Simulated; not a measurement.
What 1 layer does to ScAg

Take ScAg in the CsCl type structure (space group Pm-3m, No. 221; a = 3.3826 Å) as the base. Axes: in the base, x, y, z lie along the cube axes; in the slab's cell below, z is the [110] normal.

The change: a free-standing slab of 1 layer (2 atoms, 2 a layer) is cut normal to [110], with 15 Å of vacuum and the in-plane cell held at bulk; the symmetry of the flat layer makes the forces on its atoms zero, so they kept their bulk positions, and buckling was not tried.

Calculations: PBEsol, no spin-orbit coupling. Settings: 14×10×1 k-points, 0.05 eV Fermi–Dirac smearing, for the changed cell.

| quantity | base | changed | shift |
|---|---|---|---|
| layer's space group (with vacuum) | – | Pmmm (No. 47) | – |
| shortest interatomic distance | 2.929 Å | 2.929 Å | 0.000 Å |
| band gap | zero | zero | – |

Final structure:

```
ScAg
1.0
    3.38265     0.00000     0.00000
    0.00000     4.78379     0.00000
    0.00000     0.00000    15.00000
Sc Ag
1 1
Direct
  0.50000   0.75000   0.50000
  0.00000   0.25000   0.50000
```

Whether these cells are dynamically stable was not tested. The final runs are not spin-polarised.
